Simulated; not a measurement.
A periodic model of molten silicon oxynitride (Si45O18N48): The frame is taken from the liquid, at a set temperature of 3300 K (mean kinetic temperature of the stretch 3278 K), run with the CHGNet potential and a short-range wall. O and N atoms were pushed apart under 1.9 Å during the dynamics, to hinder bonds among them. The volume is set by the preparation, not predicted. It is a model cell: composition and starting density were chosen by hand, and all elements were melted together. Levels lie close to the Fermi energy in this frame, and no moments were tried. The stretch lasted under a few ps.

```xyz
111
Lattice="11.1089 0.0000 0.0000 0.0000 11.1089 0.0000 0.0000 0.0000 11.1089" Properties=species:S:1:pos:R:3 pbc="T T T"
Si     1.0312     6.0662     9.0732
Si     7.5232     4.7266    10.9455
Si     5.7146     1.4231     5.8032
Si     2.5825     3.3136     1.7729
Si     6.0681     3.3715     9.0211
Si     1.8341     6.8086     4.0536
Si     9.4320     6.2462     1.7796
Si     6.1524     7.9219     5.9411
Si     3.3113     2.9321     4.8389
Si     6.0246     9.4595     2.7542
Si     9.0297     9.0915     6.7812
Si     4.4205     1.9761    10.7626
Si     8.2216     8.3435     4.0251
Si    10.3287     1.6650     4.7298
Si     9.3709     6.7364     9.6040
Si     7.0262     5.1074     5.7667
Si     4.0245     1.3099     2.2793
Si     4.0448     1.0283     8.1756
Si     3.8723     8.9440     7.7573
Si     2.7290     6.9518     0.9343
Si     1.0670     5.2814     6.3720
Si     9.9700     3.8801     5.9075
Si     8.4596     9.4994     9.9006
Si     0.9284    10.4581     8.6498
Si     7.1443     5.2651     2.2686
Si     3.0683     4.1123     8.0604
Si     7.7497     2.1548     3.7348
Si     4.1271     5.8209     5.9778
Si     9.3480    10.3433     2.2486
Si     5.8216     7.2652     0.4215
Si     1.2841     8.5027     6.4775
Si     2.5383     9.2381    10.7781
Si     0.5120     4.3678     3.4855
Si     5.0968     4.2033     3.1024
Si     6.1447     0.1294     8.8611
Si     6.7927     2.4324     1.2801
Si    10.8603     8.6492     0.0121
Si     9.9669     4.7603     8.4645
Si     1.1475     1.3678     2.9576
Si     9.7636     0.7095     7.7624
Si     5.2773     9.1863    10.3533
Si     3.3048     9.9140     2.2178
Si     0.1919     5.6925     0.7131
Si    10.8228     9.5528     4.5999
Si     8.2064     2.5966     9.7270
O      0.4242     0.7936     4.3211
O      9.9742     0.7999     5.9129
O      3.8463     4.2685     1.9137
O     10.4971     7.5543     1.2019
O     10.6745     9.6697     2.8045
O      9.3298     7.0934     3.1807
O      4.3076     6.8382     0.4969
O     11.0901     9.6905     6.6166
O      5.9720     7.6389     9.9454
O      5.1669     3.3484    10.4638
O      7.5614     1.4817     2.2584
O      7.8763     8.0698     7.1384
O      2.0893     0.0806     2.1591
O      2.2080     5.1506     9.0914
O      1.3057    10.1828    10.3161
O      3.4326     6.9221     4.9991
O      0.1622     0.6877     8.3202
O      4.7471     4.3049     8.4756
N      7.4252     4.2236     9.2368
N      1.8660     5.4535     0.5472
N      5.3471     1.6391     1.1232
N      6.8037     1.8497     9.1922
N      6.3451     5.5601     0.6280
N      4.3716    10.9094     2.9994
N      7.7845     3.4531     5.3304
N      7.7989     9.7532     2.9278
N      6.5496     3.6829     2.5027
N      9.1999     1.8687     3.5593
N      0.7172     2.4850    10.5057
N      1.4014     8.5418     4.7013
N     10.5315     5.1308     2.0769
N      6.5051     8.3552     4.1992
N      3.3295     2.4712     7.7735
N      3.7244     8.5795     9.6151
N      2.8705     2.4052     3.2782
N     10.8641     6.1796    10.1318
N      2.4318    10.6577     7.7756
N      6.6470     5.6239     4.0383
N      0.1830     4.0093     7.1170
N      8.2752     3.2125     0.5077
N      9.5254     9.9312     0.5664
N      2.9989     4.5363     6.4381
N      4.7115     8.4398     6.4432
N      6.8381     9.8307     9.4928
N     11.0986     3.2968     4.7629
N      9.5642     2.0462     8.6809
N      4.2771     4.4505     4.5993
N      1.0406     3.1460     2.3033
N      5.9160     6.1262     6.5502
N      2.0332     9.0407     7.9135
N      9.1540     9.2396     5.1440
N      1.1040     6.7542     7.4643
N      8.6568     5.3918     6.4619
N      4.1256     1.2590     5.1489
N      6.2320     8.9193     0.8489
N      1.1110     1.9223     0.3023
N      9.1591    10.3739     7.9282
N      2.2774     7.2194     2.4743
N      3.0218     1.9091     0.7679
N      5.7961     0.6577     7.3203
N      9.7785     8.4384     9.7323
N      3.7856     9.9604     0.5356
N      9.0180     5.6553     0.4036
N      4.6799     0.4816     9.6726
N      1.3312     8.2218     0.2192
N      1.0929     5.6497     4.7493
```

Computed with PBE, scalar-relativistic without spin-orbit coupling (plane waves to 420 eV, PAW). Sampling: the zone centre alone; Fermi-Dirac width 0.1 eV; no spin polarisation. One k-point is coarse where levels lie close to the Fermi energy, as here: forces can move by some tenths of an eV/Å on a denser mesh.

Problem. What static pressure (without the ions' kinetic part) does the frame have on this sampling and cutoff?

Solution. 5.13 GPa

Problem. Give the DFT forces beside those of the CHGNet potential, and the mean absolute difference of the components.

Solution. 
```json
[
 {"atom": "Si1", "Fx": "-1.81", "Fy": "3.92", "Fz": "-0.95", "Fx CHGNet": "-2.92", "Fy CHGNet": "3.79", "Fz CHGNet": "-1.52"},
 {"atom": "Si2", "Fx": "4.37", "Fy": "0.06", "Fz": "-1.64", "Fx CHGNet": "3.66", "Fy CHGNet": "-0.05", "Fz CHGNet": "-0.12"},
 {"atom": "Si3", "Fx": "-0.61", "Fy": "-0.67", "Fz": "-1.81", "Fx CHGNet": "-1.59", "Fy CHGNet": "-0.57", "Fz CHGNet": "-0.38"},
 {"atom": "Si4", "Fx": "1.40", "Fy": "0.67", "Fz": "-2.36", "Fx CHGNet": "0.96", "Fy CHGNet": "0.67", "Fz CHGNet": "-1.90"},
 {"atom": "Si5", "Fx": "-5.77", "Fy": "1.53", "Fz": "-0.05", "Fx CHGNet": "-5.11", "Fy CHGNet": "1.23", "Fz CHGNet": "-0.06"},
 {"atom": "Si6", "Fx": "6.89", "Fy": "8.72", "Fz": "-2.86", "Fx CHGNet": "6.56", "Fy CHGNet": "7.83", "Fz CHGNet": "-3.35"},
 {"atom": "Si7", "Fx": "-3.37", "Fy": "5.86", "Fz": "5.87", "Fx CHGNet": "-0.90", "Fy CHGNet": "6.53", "Fz CHGNet": "5.00"},
 {"atom": "Si8", "Fx": "1.83", "Fy": "-2.59", "Fz": "-0.29", "Fx CHGNet": "2.10", "Fy CHGNet": "-1.72", "Fz CHGNet": "0.03"},
 {"atom": "Si9", "Fx": "3.48", "Fy": "-0.80", "Fz": "2.45", "Fx CHGNet": "2.81", "Fy CHGNet": "-0.90", "Fz CHGNet": "1.91"},
 {"atom": "Si10", "Fx": "1.95", "Fy": "0.76", "Fz": "-1.08", "Fx CHGNet": "1.58", "Fy CHGNet": "0.27", "Fz CHGNet": "-1.35"},
 {"atom": "Si11", "Fx": "0.50", "Fy": "2.42", "Fz": "2.56", "Fx CHGNet": "0.96", "Fy CHGNet": "2.25", "Fz CHGNet": "2.31"},
 {"atom": "Si12", "Fx": "-0.32", "Fy": "-2.52", "Fz": "3.43", "Fx CHGNet": "-0.17", "Fy CHGNet": "-2.36", "Fz CHGNet": "1.99"},
 {"atom": "Si13", "Fx": "0.21", "Fy": "-0.19", "Fz": "-4.09", "Fx CHGNet": "0.22", "Fy CHGNet": "-0.07", "Fz CHGNet": "-3.25"},
 {"atom": "Si14", "Fx": "-2.51", "Fy": "4.75", "Fz": "-1.93", "Fx CHGNet": "-2.55", "Fy CHGNet": "5.21", "Fz CHGNet": "-2.11"},
 {"atom": "Si15", "Fx": "-3.00", "Fy": "-0.16", "Fz": "0.29", "Fx CHGNet": "-1.70", "Fy CHGNet": "-0.10", "Fz CHGNet": "1.13"},
 {"atom": "Si16", "Fx": "3.42", "Fy": "-0.94", "Fz": "-3.23", "Fx CHGNet": "2.64", "Fy CHGNet": "-0.80", "Fz CHGNet": "-2.92"},
 {"atom": "Si17", "Fx": "0.33", "Fy": "-0.20", "Fz": "-1.98", "Fx CHGNet": "0.09", "Fy CHGNet": "-0.78", "Fz CHGNet": "-0.85"},
 {"atom": "Si18", "Fx": "-2.35", "Fy": "-0.17", "Fz": "-2.86", "Fx CHGNet": "-1.30", "Fy CHGNet": "-0.22", "Fz CHGNet": "-1.57"},
 {"atom": "Si19", "Fx": "-1.83", "Fy": "-0.18", "Fz": "3.39", "Fx CHGNet": "-1.35", "Fy CHGNet": "0.25", "Fz CHGNet": "2.11"},
 {"atom": "Si20", "Fx": "-2.73", "Fy": "-2.94", "Fz": "-0.27", "Fx CHGNet": "-2.18", "Fy CHGNet": "-2.01", "Fz CHGNet": "0.04"},
 {"atom": "Si21", "Fx": "2.86", "Fy": "-0.23", "Fz": "2.36", "Fx CHGNet": "1.96", "Fy CHGNet": "0.17", "Fz CHGNet": "2.20"},
 {"atom": "Si22", "Fx": "-4.55", "Fy": "3.14", "Fz": "1.93", "Fx CHGNet": "-4.81", "Fy CHGNet": "2.57", "Fz CHGNet": "1.56"},
 {"atom": "Si23", "Fx": "1.68", "Fy": "2.83", "Fz": "0.62", "Fx CHGNet": "1.68", "Fy CHGNet": "2.20", "Fz CHGNet": "0.70"},
 {"atom": "Si24", "Fx": "3.58", "Fy": "0.47", "Fz": "0.61", "Fx CHGNet": "2.12", "Fy CHGNet": "0.26", "Fz CHGNet": "0.91"},
 {"atom": "Si25", "Fx": "0.84", "Fy": "2.12", "Fz": "3.36", "Fx CHGNet": "-0.17", "Fy CHGNet": "1.54", "Fz CHGNet": "2.43"},
 {"atom": "Si26", "Fx": "4.05", "Fy": "-1.84", "Fz": "1.63", "Fx CHGNet": "3.84", "Fy CHGNet": "-1.16", "Fz CHGNet": "1.42"},
 {"atom": "Si27", "Fx": "-7.62", "Fy": "3.16", "Fz": "2.91", "Fx CHGNet": "-5.43", "Fy CHGNet": "3.54", "Fz CHGNet": "2.30"},
 {"atom": "Si28", "Fx": "2.21", "Fy": "-1.87", "Fz": "-2.93", "Fx CHGNet": "1.46", "Fy CHGNet": "-1.36", "Fz CHGNet": "-2.35"},
 {"atom": "Si29", "Fx": "-4.52", "Fy": "-0.10", "Fz": "-2.79", "Fx CHGNet": "-3.48", "Fy CHGNet": "-0.12", "Fz CHGNet": "-2.40"},
 {"atom": "Si30", "Fx": "2.19", "Fy": "-2.04", "Fz": "-1.35", "Fx CHGNet": "1.47", "Fy CHGNet": "-0.77", "Fz CHGNet": "-1.36"},
 {"atom": "Si31", "Fx": "-2.03", "Fy": "-1.05", "Fz": "-0.23", "Fx CHGNet": "-1.69", "Fy CHGNet": "-0.87", "Fz CHGNet": "-0.53"},
 {"atom": "Si32", "Fx": "1.24", "Fy": "0.59", "Fz": "-2.14", "Fx CHGNet": "1.15", "Fy CHGNet": "0.04", "Fz CHGNet": "-1.01"},
 {"atom": "Si33", "Fx": "-2.40", "Fy": "-0.22", "Fz": "-1.97", "Fx CHGNet": "-1.81", "Fy CHGNet": "0.73", "Fz CHGNet": "-1.44"},
 {"atom": "Si34", "Fx": "-2.62", "Fy": "2.90", "Fz": "1.90", "Fx CHGNet": "-1.42", "Fy CHGNet": "2.54", "Fz CHGNet": "1.61"},
 {"atom": "Si35", "Fx": "3.80", "Fy": "3.75", "Fz": "0.90", "Fx CHGNet": "2.18", "Fy CHGNet": "2.73", "Fz CHGNet": "0.51"},
 {"atom": "Si36", "Fx": "1.33", "Fy": "1.23", "Fz": "-0.78", "Fx CHGNet": "1.26", "Fy CHGNet": "1.59", "Fz CHGNet": "-0.09"},
 {"atom": "Si37", "Fx": "-2.52", "Fy": "1.63", "Fz": "2.04", "Fx CHGNet": "-3.01", "Fy CHGNet": "1.42", "Fz CHGNet": "2.01"},
 {"atom": "Si38", "Fx": "-2.16", "Fy": "-2.23", "Fz": "-2.34", "Fx CHGNet": "-0.24", "Fy CHGNet": "-1.55", "Fz CHGNet": "-3.02"},
 {"atom": "Si39", "Fx": "4.30", "Fy": "0.12", "Fz": "-2.20", "Fx CHGNet": "3.09", "Fy CHGNet": "0.23", "Fz CHGNet": "-1.55"},
 {"atom": "Si40", "Fx": "1.06", "Fy": "3.81", "Fz": "-2.44", "Fx CHGNet": "1.11", "Fy CHGNet": "2.96", "Fz CHGNet": "-2.79"},
 {"atom": "Si41", "Fx": "-0.25", "Fy": "-0.84", "Fz": "1.12", "Fx CHGNet": "0.14", "Fy CHGNet": "-0.82", "Fz CHGNet": "1.35"},
 {"atom": "Si42", "Fx": "-1.42", "Fy": "0.05", "Fz": "-1.46", "Fx CHGNet": "-1.47", "Fy CHGNet": "0.39", "Fz CHGNet": "-1.04"},
 {"atom": "Si43", "Fx": "3.00", "Fy": "0.81", "Fz": "-2.31", "Fx CHGNet": "1.61", "Fy CHGNet": "1.40", "Fz CHGNet": "-0.95"},
 {"atom": "Si44", "Fx": "1.83", "Fy": "-1.22", "Fz": "-0.44", "Fx CHGNet": "1.63", "Fy CHGNet": "-0.77", "Fz CHGNet": "-0.54"},
 {"atom": "Si45", "Fx": "3.71", "Fy": "0.12", "Fz": "-1.26", "Fx CHGNet": "3.09", "Fy CHGNet": "-0.09", "Fz CHGNet": "-1.08"},
 {"atom": "O46", "Fx": "5.17", "Fy": "-3.08", "Fz": "-3.09", "Fx CHGNet": "5.41", "Fy CHGNet": "-2.99", "Fz CHGNet": "-2.77"},
 {"atom": "O47", "Fx": "-2.26", "Fy": "-1.23", "Fz": "7.11", "Fx CHGNet": "-2.33", "Fy CHGNet": "-1.68", "Fz CHGNet": "7.25"},
 {"atom": "O48", "Fx": "3.24", "Fy": "1.51", "Fz": "1.31", "Fx CHGNet": "2.90", "Fy CHGNet": "1.32", "Fz CHGNet": "1.09"},
 {"atom": "O49", "Fx": "-0.72", "Fy": "-2.73", "Fz": "-0.21", "Fx CHGNet": "-0.64", "Fy CHGNet": "-3.05", "Fz CHGNet": "-0.25"},
 {"atom": "O50", "Fx": "1.41", "Fy": "0.11", "Fz": "4.20", "Fx CHGNet": "1.47", "Fy CHGNet": "-0.07", "Fz CHGNet": "3.95"},
 {"atom": "O51", "Fx": "-3.21", "Fy": "3.23", "Fz": "3.80", "Fx CHGNet": "-3.37", "Fy CHGNet": "1.90", "Fz CHGNet": "2.86"},
 {"atom": "O52", "Fx": "-4.41", "Fy": "0.16", "Fz": "1.52", "Fx CHGNet": "-3.63", "Fy CHGNet": "0.16", "Fz CHGNet": "1.22"},
 {"atom": "O53", "Fx": "0.99", "Fy": "-2.63", "Fz": "-1.61", "Fx CHGNet": "1.26", "Fy CHGNet": "-2.70", "Fz CHGNet": "-1.36"},
 {"atom": "O54", "Fx": "0.81", "Fy": "-0.62", "Fz": "0.01", "Fx CHGNet": "0.63", "Fy CHGNet": "-0.46", "Fz CHGNet": "0.07"},
 {"atom": "O55", "Fx": "0.09", "Fy": "0.44", "Fz": "0.11", "Fx CHGNet": "0.46", "Fy CHGNet": "0.34", "Fz CHGNet": "0.23"},
 {"atom": "O56", "Fx": "-1.43", "Fy": "-3.27", "Fz": "0.17", "Fx CHGNet": "-1.01", "Fy CHGNet": "-2.91", "Fz CHGNet": "0.09"},
 {"atom": "O57", "Fx": "-2.11", "Fy": "-0.31", "Fz": "-1.13", "Fx CHGNet": "-2.21", "Fy CHGNet": "-0.39", "Fz CHGNet": "-1.20"},
 {"atom": "O58", "Fx": "-2.52", "Fy": "0.63", "Fz": "1.88", "Fx CHGNet": "-2.29", "Fy CHGNet": "0.39", "Fz CHGNet": "1.46"},
 {"atom": "O59", "Fx": "4.78", "Fy": "-4.95", "Fz": "-0.58", "Fx CHGNet": "5.13", "Fy CHGNet": "-5.29", "Fz CHGNet": "-0.94"},
 {"atom": "O60", "Fx": "-2.94", "Fy": "3.88", "Fz": "-4.04", "Fx CHGNet": "-2.12", "Fy CHGNet": "3.02", "Fz CHGNet": "-3.44"},
 {"atom": "O61", "Fx": "-1.94", "Fy": "-0.34", "Fz": "-0.23", "Fx CHGNet": "-2.13", "Fy CHGNet": "-0.66", "Fz CHGNet": "-0.75"},
 {"atom": "O62", "Fx": "2.42", "Fy": "-1.04", "Fz": "0.49", "Fx CHGNet": "2.64", "Fy CHGNet": "-0.87", "Fz CHGNet": "0.05"},
 {"atom": "O63", "Fx": "0.37", "Fy": "0.94", "Fz": "-1.74", "Fx CHGNet": "0.74", "Fy CHGNet": "0.81", "Fz CHGNet": "-1.23"},
 {"atom": "N64", "Fx": "2.84", "Fy": "1.79", "Fz": "2.17", "Fx CHGNet": "2.08", "Fy CHGNet": "1.66", "Fz CHGNet": "1.45"},
 {"atom": "N65", "Fx": "-0.27", "Fy": "-0.26", "Fz": "0.52", "Fx CHGNet": "-0.42", "Fy CHGNet": "-0.50", "Fz CHGNet": "-0.01"},
 {"atom": "N66", "Fx": "-0.67", "Fy": "-1.09", "Fz": "-0.30", "Fx CHGNet": "-1.33", "Fy CHGNet": "-0.58", "Fz CHGNet": "-0.12"},
 {"atom": "N67", "Fx": "0.06", "Fy": "-2.87", "Fz": "0.08", "Fx CHGNet": "0.05", "Fy CHGNet": "-2.16", "Fz CHGNet": "0.27"},
 {"atom": "N68", "Fx": "-0.32", "Fy": "2.15", "Fz": "2.82", "Fx CHGNet": "0.02", "Fy CHGNet": "2.06", "Fz CHGNet": "2.09"},
 {"atom": "N69", "Fx": "3.53", "Fy": "-2.14", "Fz": "1.49", "Fx CHGNet": "3.54", "Fy CHGNet": "-1.49", "Fz CHGNet": "1.15"},
 {"atom": "N70", "Fx": "0.21", "Fy": "-1.78", "Fz": "-0.36", "Fx CHGNet": "0.36", "Fy CHGNet": "-1.58", "Fz CHGNet": "-1.03"},
 {"atom": "N71", "Fx": "2.70", "Fy": "0.71", "Fz": "-0.81", "Fx CHGNet": "1.85", "Fy CHGNet": "0.44", "Fz CHGNet": "-0.73"},
 {"atom": "N72", "Fx": "0.33", "Fy": "-2.67", "Fz": "-0.52", "Fx CHGNet": "0.42", "Fy CHGNet": "-2.05", "Fz CHGNet": "-0.54"},
 {"atom": "N73", "Fx": "10.02", "Fy": "-2.54", "Fz": "0.58", "Fx CHGNet": "7.93", "Fy CHGNet": "-1.83", "Fz CHGNet": "0.54"},
 {"atom": "N74", "Fx": "1.12", "Fy": "-0.72", "Fz": "1.36", "Fx CHGNet": "0.72", "Fy CHGNet": "-0.64", "Fz CHGNet": "1.27"},
 {"atom": "N75", "Fx": "-2.78", "Fy": "-0.23", "Fz": "2.01", "Fx CHGNet": "-2.60", "Fy CHGNet": "-0.13", "Fz CHGNet": "1.75"},
 {"atom": "N76", "Fx": "4.70", "Fy": "-4.26", "Fz": "4.58", "Fx CHGNet": "4.50", "Fy CHGNet": "-4.58", "Fz CHGNet": "4.87"},
 {"atom": "N77", "Fx": "-1.57", "Fy": "-1.11", "Fz": "3.08", "Fx CHGNet": "-1.15", "Fy CHGNet": "-1.07", "Fz CHGNet": "2.16"},
 {"atom": "N78", "Fx": "-0.72", "Fy": "-3.11", "Fz": "1.93", "Fx CHGNet": "-1.30", "Fy CHGNet": "-2.37", "Fz CHGNet": "1.13"},
 {"atom": "N79", "Fx": "1.91", "Fy": "1.82", "Fz": "-2.70", "Fx CHGNet": "0.94", "Fy CHGNet": "1.36", "Fz CHGNet": "-2.52"},
 {"atom": "N80", "Fx": "1.64", "Fy": "-3.15", "Fz": "-0.80", "Fx CHGNet": "0.43", "Fy CHGNet": "-2.41", "Fz CHGNet": "-0.03"},
 {"atom": "N81", "Fx": "4.34", "Fy": "-0.86", "Fz": "0.96", "Fx CHGNet": "1.99", "Fy CHGNet": "-1.10", "Fz CHGNet": "-0.01"},
 {"atom": "N82", "Fx": "1.52", "Fy": "0.68", "Fz": "-0.61", "Fx CHGNet": "2.10", "Fy CHGNet": "-1.55", "Fz CHGNet": "0.04"},
 {"atom": "N83", "Fx": "0.06", "Fy": "-0.52", "Fz": "-2.37", "Fx CHGNet": "-0.35", "Fy CHGNet": "-0.54", "Fz CHGNet": "-2.30"},
 {"atom": "N84", "Fx": "-1.64", "Fy": "1.78", "Fz": "0.56", "Fx CHGNet": "-1.43", "Fy CHGNet": "1.83", "Fz CHGNet": "1.61"},
 {"atom": "N85", "Fx": "-3.31", "Fy": "-1.53", "Fz": "-2.98", "Fx CHGNet": "-3.11", "Fy CHGNet": "-1.51", "Fz CHGNet": "-3.06"},
 {"atom": "N86", "Fx": "-0.10", "Fy": "0.18", "Fz": "-2.10", "Fx CHGNet": "0.08", "Fy CHGNet": "-0.10", "Fz CHGNet": "-2.79"},
 {"atom": "N87", "Fx": "-4.00", "Fy": "2.71", "Fz": "1.08", "Fx CHGNet": "-3.21", "Fy CHGNet": "2.53", "Fz CHGNet": "0.50"},
 {"atom": "N88", "Fx": "-1.99", "Fy": "2.43", "Fz": "2.44", "Fx CHGNet": "-1.32", "Fy CHGNet": "2.01", "Fz CHGNet": "2.21"},
 {"atom": "N89", "Fx": "-1.21", "Fy": "1.51", "Fz": "0.24", "Fx CHGNet": "-0.62", "Fy CHGNet": "1.33", "Fz CHGNet": "0.03"},
 {"atom": "N90", "Fx": "-0.90", "Fy": "-0.21", "Fz": "-0.85", "Fx CHGNet": "-0.60", "Fy CHGNet": "0.29", "Fz CHGNet": "-0.70"},
 {"atom": "N91", "Fx": "-4.25", "Fy": "3.61", "Fz": "2.45", "Fx CHGNet": "-4.07", "Fy CHGNet": "4.14", "Fz CHGNet": "2.56"},
 {"atom": "N92", "Fx": "0.69", "Fy": "-2.27", "Fz": "-1.39", "Fx CHGNet": "0.37", "Fy CHGNet": "-1.57", "Fz CHGNet": "-0.91"},
 {"atom": "N93", "Fx": "-4.80", "Fy": "0.13", "Fz": "1.53", "Fx CHGNet": "-3.55", "Fy CHGNet": "-0.22", "Fz CHGNet": "1.52"},
 {"atom": "N94", "Fx": "-2.97", "Fy": "1.29", "Fz": "-0.86", "Fx CHGNet": "-2.12", "Fy CHGNet": "0.40", "Fz CHGNet": "-0.92"},
 {"atom": "N95", "Fx": "1.67", "Fy": "0.10", "Fz": "-1.39", "Fx CHGNet": "1.05", "Fy CHGNet": "1.78", "Fz CHGNet": "-1.01"},
 {"atom": "N96", "Fx": "2.04", "Fy": "-0.80", "Fz": "-1.86", "Fx CHGNet": "1.66", "Fy CHGNet": "-0.89", "Fz CHGNet": "-1.67"},
 {"atom": "N97", "Fx": "-0.92", "Fy": "0.36", "Fz": "-2.38", "Fx CHGNet": "-0.60", "Fy CHGNet": "0.08", "Fz CHGNet": "-2.08"},
 {"atom": "N98", "Fx": "3.11", "Fy": "-1.84", "Fz": "-0.23", "Fx CHGNet": "3.53", "Fy CHGNet": "-2.10", "Fz CHGNet": "0.48"},
 {"atom": "N99", "Fx": "0.39", "Fy": "3.79", "Fz": "1.53", "Fx CHGNet": "0.87", "Fy CHGNet": "2.86", "Fz CHGNet": "1.07"},
 {"atom": "N100", "Fx": "-0.95", "Fy": "-0.98", "Fz": "3.01", "Fx CHGNet": "-1.11", "Fy CHGNet": "-0.92", "Fz CHGNet": "2.85"},
 {"atom": "N101", "Fx": "-4.54", "Fy": "-0.20", "Fz": "-2.99", "Fx CHGNet": "-1.95", "Fy CHGNet": "0.09", "Fz CHGNet": "-2.67"},
 {"atom": "N102", "Fx": "-4.14", "Fy": "-4.90", "Fz": "1.81", "Fx CHGNet": "-4.15", "Fy CHGNet": "-4.59", "Fz CHGNet": "1.78"},
 {"atom": "N103", "Fx": "0.07", "Fy": "0.36", "Fz": "3.19", "Fx CHGNet": "0.00", "Fy CHGNet": "0.30", "Fz CHGNet": "3.15"},
 {"atom": "N104", "Fx": "2.12", "Fy": "1.78", "Fz": "-0.11", "Fx CHGNet": "1.63", "Fy CHGNet": "1.25", "Fz CHGNet": "-0.53"},
 {"atom": "N105", "Fx": "-3.08", "Fy": "-1.00", "Fz": "-1.10", "Fx CHGNet": "-2.34", "Fy CHGNet": "-0.75", "Fz CHGNet": "-1.10"},
 {"atom": "N106", "Fx": "0.13", "Fy": "-1.34", "Fz": "-0.70", "Fx CHGNet": "0.19", "Fy CHGNet": "-1.51", "Fz CHGNet": "-0.79"},
 {"atom": "N107", "Fx": "-0.73", "Fy": "-0.97", "Fz": "1.12", "Fx CHGNet": "-0.10", "Fy CHGNet": "-0.97", "Fz CHGNet": "0.64"},
 {"atom": "N108", "Fx": "-3.96", "Fy": "-0.42", "Fz": "-8.32", "Fx CHGNet": "-4.36", "Fy CHGNet": "-0.64", "Fz CHGNet": "-8.11"},
 {"atom": "N109", "Fx": "-1.86", "Fy": "0.98", "Fz": "0.89", "Fx CHGNet": "-1.77", "Fy CHGNet": "1.00", "Fz CHGNet": "0.43"},
 {"atom": "N110", "Fx": "5.38", "Fy": "-2.57", "Fz": "-0.03", "Fx CHGNet": "4.33", "Fy CHGNet": "-1.98", "Fz CHGNet": "-0.03"},
 {"atom": "N111", "Fx": "-4.27", "Fy": "-4.93", "Fz": "-0.96", "Fx CHGNet": "-4.08", "Fy CHGNet": "-5.18", "Fz CHGNet": "-0.19"}
]
```
(forces in eV/Å)
Mean absolute difference 0.467 eV/Å against an r.m.s. DFT component of 2.52 eV/Å.
